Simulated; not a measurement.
```yaml
crystal:
  lattice:
    - [4.29515, 0.00000, 0.00000]
    - [-2.14757, 3.71971, 0.00000]
    - [0.00000, 0.00000, 41.90951]
  atoms:
    - { symbol: Cd, position: [0.33333, 0.66667, 0.00099] }
    - { symbol: S, position: [0.33333, 0.66667, 0.06233] }
    - { symbol: Cd, position: [0.66667, 0.33333, 0.08080] }
    - { symbol: S, position: [0.66667, 0.33333, 0.14225] }
    - { symbol: Cd, position: [0.33333, 0.66667, 0.16067] }
    - { symbol: S, position: [0.33333, 0.66667, 0.22213] }
    - { symbol: Cd, position: [0.66667, 0.33333, 0.24055] }
    - { symbol: S, position: [0.66667, 0.33333, 0.30201] }
    - { symbol: Cd, position: [0.33333, 0.66667, 0.32043] }
    - { symbol: S, position: [0.33333, 0.66667, 0.38189] }
    - { symbol: Cd, position: [0.66667, 0.33333, 0.40030] }
    - { symbol: S, position: [0.66667, 0.33333, 0.46176] }
    - { symbol: Cd, position: [0.33333, 0.66667, 0.48018] }
    - { symbol: Se, position: [0.33333, 0.66667, 0.54436] }
    - { symbol: Cd, position: [0.66667, 0.33333, 0.56707] }
    - { symbol: Se, position: [0.66667, 0.33333, 0.63110] }
    - { symbol: Cd, position: [0.33333, 0.66667, 0.65385] }
    - { symbol: Se, position: [0.33333, 0.66667, 0.71787] }
    - { symbol: Cd, position: [0.66667, 0.33333, 0.74063] }
    - { symbol: Se, position: [0.66667, 0.33333, 0.80465] }
    - { symbol: Cd, position: [0.33333, 0.66667, 0.82741] }
    - { symbol: Se, position: [0.33333, 0.66667, 0.89144] }
    - { symbol: Cd, position: [0.66667, 0.33333, 0.91419] }
    - { symbol: Se, position: [0.66667, 0.33333, 0.97820] }
```

Values marked by level come from PBE (plane waves to 420 eV, PAW); r2SCAN (plane waves to 500 eV, PAW); HSE06 (plane waves to 420 eV, PAW). Geometries and values that name no level are of the first. Spin–orbit coupling is left out; PBE gaps are too small against experiment. Its k-point mesh 9×9×1, Fermi–Dirac width 0.01 eV. HSE06 ran on meshes of its own (6×6×3); its edges and gaps are taken over the mesh and over extra points off it, mostly where PBE has its edges.

### Question
This cell holds two materials in layers. Name them, and give its gap and band alignment.

### Answer
A (0001) superlattice of 6 layers of CdS and 6 of CdSe (both in the wurtzite type), in-plane lattice that of CdSe strained by -2 %; the cell holds Cd12S6Se6. Offsets are the edge of CdSe less that of CdS.
```
Property                                                                                 Value
-----------------------------------------------------------------------  ---------------------
strain of bulk CdS held on this lattice, in plane and along the normal   +2.36 %, then -1.99 %
strain of bulk CdSe held on this lattice, in plane and along the normal  -2.00 %, then +1.68 %
PBE gap of the superlattice over the mesh and listed points off it                     0.54 eV
slope of the mean potential energy in CdS                                       +1.3 MV/cm × e
slope of the mean potential energy in CdSe                                      -1.1 MV/cm × e
r2SCAN gap of the superlattice over the mesh and listed points off it                  0.98 eV
valence offset, CdSe less CdS (PBE)                                                   +0.49 eV
conduction offset, CdSe less CdS (PBE)                                                -0.02 eV
valence offset, CdSe less CdS (HSE06 edges on the PBE line-up)                        +0.55 eV
conduction offset, CdSe less CdS (HSE06 edges on the PBE line-up)                     -0.04 eV
```
